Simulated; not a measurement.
Subject: the energy of one form of SnSe over another. The value is E(A) − E(B), in meV per atom.

A: SnSe (rock salt, Fm-3m), 2 atoms in the cell; this is a cell whose start was taken from, or built on, an entry of a structure database, and that this text hasn't matched to a measured one, k-point mesh 10×10×10 on the run's own vectors.
```xyz
2
Lattice="0.0000 2.9885 2.9885 2.9885 0.0000 2.9885 2.9885 2.9885 0.0000" Properties=species:S:1:pos:R:3 pbc="T T T"
Sn     0.0000     0.0000     0.0000
Se     2.9885     2.9885     2.9885
```

B: SnSe (Pnma), 8 atoms in the cell, k-point mesh 8×8×4 on the run's own vectors.
```xyz
8
Lattice="0.0000 4.1616 0.0000 0.0000 0.0000 4.3977 11.4805 0.0000 0.0000" Properties=species:S:1:pos:R:3 pbc="T T T"
Se     9.8367     1.0404     2.0965
Se     7.3840     3.1212     4.2953
Se     4.0965     1.0404     0.1024
Se     1.6438     3.1212     2.3013
Sn     1.3470     1.0404     0.4305
Sn     4.3932     3.1212     2.6294
Sn     7.0873     1.0404     1.7684
Sn    10.1335     3.1212     3.9672
```

All numbers come from an electronic-structure code, plane waves with PAW, its PAW set soft_1, cutoff 420 eV, 500 eV for r2SCAN. The structures are at rest with PBE+D3(BJ); other levels are single points on them. HSE06 runs on coarser k-point meshes, mended by the PBE difference between the two meshes. Neutral cells; Fermi-Dirac smearing of at most 0.05 eV in the solids, energies taken to zero width. The lattices are those relaxed with PBE+D3(BJ), so at other levels the solids can be strained, which adds to the spread. A dispersion term (D3(BJ), or D4 for r2SCAN) was computed beside these levels and is taken off wherever the name lacks it. Space groups of crystals are read within 0.01 Å. Nuclei at rest; no vibrational terms. No structure search was made; lower ones may exist. Spin-orbit coupling is left out.

Question: What is the computed value (PBE)?

Answer: -1 meV/atom for A less B, too close to call.

Question: List the value at the remaining levels and say how far they part.

Answer: 
```tsv
Functional	value (meV/atom)	less PBE
r2SCAN	31	32
r2SCAN+D4	33	34
HSE06	37	38
```

The levels shown span 38 meV/atom, from PBE (-1) to HSE06 (37).
